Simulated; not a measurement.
# How far PBE-D3(BJ) and r2SCAN+rVV10 part for PbI2, isotropic strain +0.82 %

Take PbI2 in the CdI2 type structure (space group P-3m1, No. 164; a = 4.5590 Å, c = 6.9727 Å) as the base.

(Cell as relaxed with PBE-D3(BJ).)

Levels (PAW): PBE-D3(BJ) (420 eV, no SOC); r2SCAN+rVV10 (500 eV, no spin-orbit coupling).

Each level relaxes its own structure.

```csv
base,PBE-D3(BJ),r2SCAN+rVV10
volume per atom,41.84 Å³,42.34 Å³
lattice parameter a,8.615 bohr,8.617 bohr
band gap,2.18 eV,2.58 eV
```

One thing is altered: the cell is scaled by 1.0082 in all directions, atoms relaxed at fixed cell.

```json
[
 {"quantity": "band gap", "PBE-D3(BJ)": "2.23 eV", "r2SCAN+rVV10": "[?]"},
 {"quantity": "hole mass", "PBE-D3(BJ)": "0.66 mₑ along k, 0.99 mₑ across (at A)", "r2SCAN+rVV10": "[?]"},
 {"quantity": "electron mass", "PBE-D3(BJ)": "1.1 mₑ along k, 0.24 mₑ across (at A)", "r2SCAN+rVV10": "[?]"},
 {"quantity": "gap character", "PBE-D3(BJ)": "direct at A", "r2SCAN+rVV10": "[?]"}
]
```

Problem. What does r2SCAN+rVV10 give?

Solution. 
- band gap, r2SCAN+rVV10: 2.62 eV
- hole mass, r2SCAN+rVV10: 0.68 mₑ along k, 1.6 mₑ across (at A)
- electron mass, r2SCAN+rVV10: 1.4 mₑ along k, 0.25 mₑ across (at A)
- gap character, r2SCAN+rVV10: direct at A

PBE-D3(BJ)'s band gap lies 0.396 eV below r2SCAN+rVV10's; the two agree on the gap character. Neither level is exact; r2SCAN+rVV10 is the comparison here, not a measurement.

Spin-orbit coupling, missing from the scalar runs, can matter with I and Pb. Masses are band curvatures over ±0.01 Å⁻¹ around the edge. Along k means along the line from Γ to the band edge. Stability against distortions was not tested.
